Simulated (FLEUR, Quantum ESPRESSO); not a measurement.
# EuSi3Rh (I4mm, 5 atoms in the cell) computed with different codes at matched settings

Self-consistent single point.

```yaml
crystal:
  lattice:
    - [-2.10541, 2.10541, 4.94248]
    - [2.10541, -2.10541, 4.94248]
    - [2.10541, 2.10541, -4.94248]
  atoms:
    - { symbol: Eu, position: [0.00260, 0.00260, 0.00000], spin: 7.0 }
    - { symbol: Si, position: [0.41406, 0.41406, 0.00000] }
    - { symbol: Si, position: [0.26335, 0.76335, 0.50000] }
    - { symbol: Si, position: [0.76335, 0.26335, 0.50000] }
    - { symbol: Rh, position: [0.65464, 0.65464, 0.00000] }
```
(The spins are starting values, not results.)

All programs got the same cell, k-point mesh and kind of occupations, and the same starting moments (in FLEUR's words: jspins = 2; fermiSmearingEnergy = 0.00367493 Htr; mesh (inpgen div1-3) = 7 7 7); potentials, basis and cutoffs are each program's usual ones.

```tsv
code	model	size of the net moment (μB/atom)	cutoff
FLEUR	PBEsol, all-electron FLAPW (FLEUR), scalar-relativistic valence	1.33	Kmax 4 1/bohr
Quantum ESPRESSO	PBEsol, SSSP 1.1.2 efficiency (PBE) pseudopotentials	1.33	60 Ry
```

The spread over the programs that give each value: size of the net moment within 0.01 μB/atom.

The starting cell comes from a database of computed structures (which also holds hypothetical and non-ambient phases and stackings), without a prior relaxation at this level. On FLEUR's run: Spin-orbit coupling is off. With one magnetic atom in the cell only a parallel order is possible. With U or open f shells several self-consistent states can exist. The f electrons are in the valence without U or exact exchange, which can misplace them near the Fermi level. Spin-orbit terms, which matter for f shells, are left out. Values depend on the basis (sphere radii, cutoffs, local orbitals), which need not be converged.

Question: The net moments nearly agree. What could still make the programs differ, and what cannot be compared?

Answer: Differences of this kind can come from the potentials, where these differ, and from what each basis and cutoff leave unconverged. The valence holds different numbers of electrons (FLEUR 44, Quantum ESPRESSO 46). The zero of total energies and Fermi levels follows the potentials and each program's conventions, so they are not compared here. FLEUR treats all electrons, but the usual bases taken here (sphere radii, linearisation, local orbitals, empty states) were not tested for convergence, so the values are no reference for the others. Site moments depend on each program's spheres or projections; the total moment of the cell does not.

Left out of this page: unnamed code (with a known weakness of the program).
